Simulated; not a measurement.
Consider CrGe (space group P2_13, No. 198; a = 4.7002 Å; ferromagnetic; a cell from a computed database, its experimental status unchecked). Axes: x, y, z lie along the cube axes.

The values are results of PBEsol (PAW; 420 eV plane waves; no spin-orbit coupling), not measurements.

It is then changed as follows: the cell is scaled by 0.9889 in all directions; the atoms relax in the strained cell.

Task: Predict the stress tensor and what it implies for the stiffness.

Result: Stress of the strained cell less that of the base (GPa, compression positive):
```
    6.3     0.0     0.0
    0.0     6.3     0.0
    0.0     0.0     6.3
```

Then B = −ΔP/(ΔV/V₀) with ΔV/V₀ = -0.0329 gives secant stiffness values (nonlinear terms included at this strain): B ≈ 191 GPa.

As a check, the harmonic strain energy −½ V₀ Δσ:ε is 8.5 meV/atom; the computed energy rise is 8.1 meV/atom.

Other magnetic orders, which the real material may have, were not ruled out. Stability against distortions was not tested.
